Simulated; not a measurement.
Structure of molten Ge-Sb-Te (Ge$_{10}$Sb$_{10}$Te$_{25}$) (periodic cell): The frame is taken from the liquid, at a set temperature of 1100 K (mean kinetic temperature of the stretch 1100 K), run with the CHGNet potential and a short-range wall. The volume is set by the preparation, not predicted. It is a model cell: composition and starting density were chosen by hand, and all elements were melted together. Levels lie close to the Fermi energy in this frame, and no moments were tried. The stretch lasted under a few ps.

```yaml
crystal:
  lattice:
    - [11.46895, 0.00000, 0.00000]
    - [0.00000, 11.46895, 0.00000]
    - [0.00000, 0.00000, 11.46895]
  atoms:
    - { symbol: Ge, position: [0.02508, 0.97428, 0.18500] }
    - { symbol: Ge, position: [0.99792, 0.42860, 0.79995] }
    - { symbol: Ge, position: [0.30593, 0.11608, 0.53902] }
    - { symbol: Ge, position: [0.62088, 0.37782, 0.40754] }
    - { symbol: Ge, position: [0.30606, 0.44700, 0.59868] }
    - { symbol: Ge, position: [0.82783, 0.86873, 0.56836] }
    - { symbol: Ge, position: [0.62012, 0.00580, 0.60133] }
    - { symbol: Ge, position: [0.98853, 0.50039, 0.10401] }
    - { symbol: Ge, position: [0.72559, 0.40096, 0.61235] }
    - { symbol: Ge, position: [0.54215, 0.32294, 0.73435] }
    - { symbol: Sb, position: [0.67473, 0.58510, 0.32450] }
    - { symbol: Sb, position: [0.90836, 0.85385, 0.82357] }
    - { symbol: Sb, position: [0.61258, 0.85176, 0.32876] }
    - { symbol: Sb, position: [0.46487, 0.87933, 0.76263] }
    - { symbol: Sb, position: [0.87392, 0.18508, 0.06022] }
    - { symbol: Sb, position: [0.30483, 0.19916, 0.15491] }
    - { symbol: Sb, position: [0.36583, 0.48727, 0.82440] }
    - { symbol: Sb, position: [0.15418, 0.68906, 0.35315] }
    - { symbol: Sb, position: [0.26548, 0.63423, 0.00507] }
    - { symbol: Sb, position: [0.97892, 0.15714, 0.49247] }
    - { symbol: Te, position: [0.55715, 0.71460, 0.56627] }
    - { symbol: Te, position: [0.77134, 0.63859, 0.66117] }
    - { symbol: Te, position: [0.85505, 0.66589, 0.01172] }
    - { symbol: Te, position: [0.76937, 0.35195, 0.87982] }
    - { symbol: Te, position: [0.19799, 0.24771, 0.67424] }
    - { symbol: Te, position: [0.79994, 0.94806, 0.04597] }
    - { symbol: Te, position: [0.54133, 0.16152, 0.41320] }
    - { symbol: Te, position: [0.61989, 0.11501, 0.83356] }
    - { symbol: Te, position: [0.94445, 0.40094, 0.54628] }
    - { symbol: Te, position: [0.52118, 0.27828, 0.05477] }
    - { symbol: Te, position: [0.95862, 0.79788, 0.33048] }
    - { symbol: Te, position: [0.77359, 0.05648, 0.37257] }
    - { symbol: Te, position: [0.23844, 0.99091, 0.29358] }
    - { symbol: Te, position: [0.34336, 0.86798, 0.52549] }
    - { symbol: Te, position: [0.11100, 0.32045, 0.99327] }
    - { symbol: Te, position: [0.33840, 0.49990, 0.35694] }
    - { symbol: Te, position: [0.37693, 0.74135, 0.16403] }
    - { symbol: Te, position: [0.52038, 0.73078, 0.94608] }
    - { symbol: Te, position: [0.74663, 0.37010, 0.20039] }
    - { symbol: Te, position: [0.15715, 0.60481, 0.73532] }
    - { symbol: Te, position: [0.11857, 0.83781, 0.96333] }
    - { symbol: Te, position: [0.92503, 0.09531, 0.72328] }
    - { symbol: Te, position: [0.07018, 0.45113, 0.32124] }
    - { symbol: Te, position: [0.30282, 0.03780, 0.88551] }
    - { symbol: Te, position: [0.49877, 0.03593, 0.16564] }
```

Level of theory: PBE, scalar-relativistic without spin-orbit coupling, PAW (unnamed code default set, large-core Te) (plane waves to 420 eV). Sampling: one k-point at (1/4, 1/4, 1/4); Fermi-Dirac width 0.1 eV; no spin polarisation. One k-point is coarse where levels lie close to the Fermi energy, as here: forces can move by some tenths of an eV/Å on a denser mesh.

**Question.** What static pressure (without the ions' kinetic part) does the frame have on this sampling and cutoff?

**Answer.** 1.77 GPa

**Question.** Which atoms bear the largest forces, and how large is the r.m.s. force component?

**Answer.** Te37 (2.91 eV/Å along [0.45, 0.41, 0.79]), Te31 (2.88 eV/Å along [-0.92, 0.38, -0.05]), Sb19 (2.84 eV/Å along [-0.72, -0.60, -0.35]), Sb18 (2.42 eV/Å along [0.97, -0.16, 0.16]), Ge3 (2.27 eV/Å along [0.51, -0.48, -0.71]), Te25 (1.67 eV/Å along [-0.54, 0.64, 0.55]), Te27 (1.38 eV/Å along [-0.80, -0.02, 0.60]), Te36 (1.22 eV/Å along [0.61, -0.73, 0.31]). The r.m.s. component is 0.65 eV/Å.
